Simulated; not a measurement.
**Element substitutions in Co2P**

Start from Co2P (space group P-62m, No. 189; a = 5.656 Å, c = 3.360 Å; ferromagnetic; a cell from a computed database, its experimental status unchecked).

Each row replaces one element on all its sites; cell and atoms are relaxed.

All numbers come from PBEsol (plane waves to 420 eV, PAW, spin-orbit coupling left out).

```json
[
 {"variant": "base", "volume per atom": "10.34 Å³", "c/a ratio": "0.594"},
 {"variant": "P → C", "volume per atom": "8.30 Å³", "c/a ratio": "0.644"},
 {"variant": "P → S", "volume per atom": "10.26 Å³", "c/a ratio": "0.581"},
 {"variant": "Co → Ge", "volume per atom": "(withheld)", "c/a ratio": "(withheld)"}
]
```

### Question
Some entries are withheld; estimate them.

### Answer

- Co → Ge, volume per atom: 17.55 Å³
- Co → Ge, c/a ratio: 0.476

Other magnetic orders, which the real material may have, were not ruled out. Whether these cells are dynamically stable was not tested. As relaxed here, Co2C, Co2S and Ge2P are hypothetical phases, not in the database extracts checked. Starting moments died away, wholly or in part, for P → S; another magnetic solution may exist. Spin-polarised in the final run: Co2C and base; the other runs are not. An odd electron count without spin: Ge2P. Ge2P changed shape or symmetry markedly on relaxing and may have left the parent's structure type.

The program is a quantum-chemistry and plane-wave code.
